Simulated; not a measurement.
Structure of amorphous Ga24O38Hf (periodic cell):

```yaml
crystal:
  lattice:
    - [9.11382, 0.12456, 0.03051]
    - [0.12456, 9.17416, -0.15161]
    - [0.03051, -0.15161, 9.18419]
  atoms:
    - { symbol: Ga, position: [0.25486, 0.63116, 0.50419] }
    - { symbol: Ga, position: [0.62755, 0.25521, 0.65953] }
    - { symbol: Ga, position: [0.72741, 0.51459, 0.47087] }
    - { symbol: Ga, position: [0.44783, 0.05508, 0.41443] }
    - { symbol: Ga, position: [0.51506, 0.84568, 0.00240] }
    - { symbol: Ga, position: [0.70282, 0.10545, 0.95342] }
    - { symbol: Ga, position: [0.31566, 0.13894, 0.90205] }
    - { symbol: Ga, position: [0.01811, 0.30593, 0.41002] }
    - { symbol: Ga, position: [0.23397, 0.42577, 0.20243] }
    - { symbol: Ga, position: [0.54017, 0.75582, 0.58408] }
    - { symbol: Ga, position: [0.66857, 0.88938, 0.27585] }
    - { symbol: Ga, position: [0.98285, 0.23795, 0.05977] }
    - { symbol: Ga, position: [0.93165, 0.73510, 0.64774] }
    - { symbol: Ga, position: [0.21958, 0.98010, 0.16291] }
    - { symbol: Ga, position: [0.87706, 0.56389, 0.20290] }
    - { symbol: Ga, position: [0.72143, 0.25692, 0.26555] }
    - { symbol: Ga, position: [0.98978, 0.86569, 0.38280] }
    - { symbol: Ga, position: [0.74015, 0.57311, 0.84243] }
    - { symbol: Ga, position: [0.26806, 0.28840, 0.58332] }
    - { symbol: Ga, position: [0.42132, 0.49374, 0.89349] }
    - { symbol: Ga, position: [0.91604, 0.84875, 0.01768] }
    - { symbol: Ga, position: [0.49135, 0.58337, 0.24827] }
    - { symbol: Ga, position: [0.10365, 0.46066, 0.80485] }
    - { symbol: Ga, position: [0.22726, 0.80680, 0.82290] }
    - { symbol: O, position: [0.91867, 0.94689, 0.56139] }
    - { symbol: O, position: [0.74996, 0.12566, 0.75325] }
    - { symbol: O, position: [0.23390, 0.60087, 0.88389] }
    - { symbol: O, position: [0.55052, 0.67362, 0.88784] }
    - { symbol: O, position: [0.04197, 0.43681, 0.12879] }
    - { symbol: O, position: [0.04273, 0.88184, 0.18595] }
    - { symbol: O, position: [0.07508, 0.72626, 0.50076] }
    - { symbol: O, position: [0.28631, 0.60193, 0.30645] }
    - { symbol: O, position: [0.52175, 0.77399, 0.19539] }
    - { symbol: O, position: [0.52661, 0.58541, 0.46204] }
    - { symbol: O, position: [0.41353, 0.44879, 0.09789] }
    - { symbol: O, position: [0.84631, 0.64947, 0.01886] }
    - { symbol: O, position: [0.20361, 0.47755, 0.61573] }
    - { symbol: O, position: [0.34641, 0.75970, 0.64630] }
    - { symbol: O, position: [0.44768, 0.18979, 0.57116] }
    - { symbol: O, position: [0.59539, 0.09576, 0.27365] }
    - { symbol: O, position: [0.30453, 0.86353, 0.00806] }
    - { symbol: O, position: [0.92385, 0.19062, 0.27183] }
    - { symbol: O, position: [0.02213, 0.28475, 0.85850] }
    - { symbol: O, position: [0.01088, 0.82856, 0.81741] }
    - { symbol: O, position: [0.75648, 0.26859, 0.05966] }
    - { symbol: O, position: [0.07396, 0.21280, 0.58097] }
    - { symbol: O, position: [0.50287, 0.04903, 0.92927] }
    - { symbol: O, position: [0.82349, 0.75752, 0.31493] }
    - { symbol: O, position: [0.32274, 0.31870, 0.81290] }
    - { symbol: O, position: [0.27721, 0.98076, 0.35173] }
    - { symbol: O, position: [0.68731, 0.47810, 0.25259] }
    - { symbol: O, position: [0.72683, 0.68003, 0.63672] }
    - { symbol: O, position: [0.20955, 0.01870, 0.77351] }
    - { symbol: O, position: [0.71542, 0.91926, 0.05502] }
    - { symbol: O, position: [0.92591, 0.54743, 0.74342] }
    - { symbol: O, position: [0.71752, 0.31147, 0.48897] }
    - { symbol: O, position: [0.22299, 0.30850, 0.36513] }
    - { symbol: O, position: [0.20524, 0.16549, 0.07928] }
    - { symbol: O, position: [0.93638, 0.05072, 0.96159] }
    - { symbol: O, position: [0.60666, 0.41882, 0.79174] }
    - { symbol: O, position: [0.92613, 0.49469, 0.40214] }
    - { symbol: O, position: [0.58319, 0.91168, 0.47465] }
    - { symbol: Hf, position: [0.98914, 0.07945, 0.73703] }
```

Methods: PBE, scalar-relativistic without spin-orbit coupling; r2SCAN, scalar-relativistic without spin-orbit coupling; HSE06, scalar-relativistic without spin-orbit coupling. Neutral PBE cell, which sets geometry, pressure and energy: sampling: a 2×2×2 Γ-centred mesh; Fermi-Dirac width 0.02 eV; no spin polarisation. Exact exchange is cut at the faces of this 9 Å cell, which leaves hybrid gaps a finite-size error.

The cell was made by melting and quenching with the CHGNet potential and then relaxed with DFT. O atoms were pushed apart during the dynamics, to hinder bonds among them. The hot cell started wider than the set density and was brought back towards it in steps. It is the lowest in DFT energy of 2 quenches. It is a model cell: composition and starting density were chosen by hand, and all elements were melted together. No dispersion term was used. The simulated quench is rapid and tends to freeze in more defects than a deposited or slowly cooled glass has. One small periodic cell is one sample of the glass; other quenches scatter about these values. Volume and shape were free in the relaxation.

**Question.** Give the pressure, the energy against reference phases and the spacing of the highest filled and lowest empty levels.

**Answer.** 
- Pressure on a 2×2×2 Γ-centred mesh = 0.11 GPa
- Largest force and stress component on that mesh (the relaxation ran on the zone centre alone) = 0.05 eV/Å and 0.2 GPa
- Energy relative to beta Ga2O3 + HfO2 (P2_1/c) (lowest mix at this level among the phases computed, not always the ambient ones) = 0.135 eV/atom
- Level gap on a 2×2×2 Γ-centred mesh (PBE) = 1.67 eV
- Level gap at the zone centre (PBE) = 1.66 eV
- Level gap at the zone centre (r2SCAN) = 2.20 eV
- Level gap at the zone centre (HSE06) = 3.37 eV
- Distance between the nearest levels spread over more than a fifth of the atoms or a third of the atoms of their main element (six at least) (PBE, zone centre) = 1.87 eV

**Question.** At PBE and the zone centre, how localised are the states just below and above the Fermi level (participation number: the atoms over which a state spreads)?

**Answer.** The highest filled state is spread over 7.2 atoms' worth, largest on O57, with weights by element (charge in smoothed Voronoi cells) O 0.96, Ga 0.04, Hf 0.00. The lowest empty state is spread over 57.1 atoms' worth, largest on Ga18, with weights by element (charge in smoothed Voronoi cells) O 0.53, Ga 0.46, Hf 0.01.

At PBE the levels at the filled edge of the gap are localised (band-tail or defect states).

Bonds are counted up to Ga-Ga 2.68 Å, Ga-O 2.32 Å, Ga-Hf 3.01 Å, O-O 1.58 Å, O-Hf 2.65 Å, Hf-Hf 3.34 Å. Two cations that share two anions don't count as bonded, nor two that share one unless they lie closer than Ga-Ga 2.61 Å, Ga-Hf 2.93 Å, Hf-Hf 3.25 Å.

Added carriers, by PBE, scalar-relativistic without spin-orbit coupling run with an electronic-structure code on the zone centre alone. Charged cells keep the cell fixed and stand in a uniform background, with no image correction, at a width of 0.01 eV; where the count is odd the moment is locked at 1 μB, unless the neutral cell bore moments. Each starts from the undistorted neutral geometry alone. PBE's self-interaction favours spread-out carriers, so it can miss traps that a hybrid finds.

**Question.** What happens at PBE when the cell takes an extra electron and the atoms relax?

**Answer.** Relaxation lowers the charged cell by 0.01 eV. The largest moves are O40 0.02 Å, Ga17 0.02 Å, O35 0.02 Å, O50 0.02 Å. The level that holds the added charge spreads over 56.9 atoms' worth, most on Ga18 (weight 0.03): a carrier spread over the cell. No bond crosses its cut-off with a change of over 0.15 Å (metal-metal contacts aside). Made neutral again at that geometry, the cell lies +0.01 eV from the neutral start.

**Question.** What happens at PBE when the cell takes a hole and the atoms relax?

**Answer.** Relaxation lowers the charged cell by 0.11 eV. The largest moves are Ga19 0.27 Å, O50 0.15 Å, O27 0.11 Å, O37 0.10 Å. The level that was emptied spreads over 5.3 atoms' worth, most on O57 (weight 0.37): a localised (trapped) carrier, which neighbours of that atom can share. Bonds broken: Ga19-O57. Made neutral again at that geometry, the cell lies +0.37 eV from the neutral start.
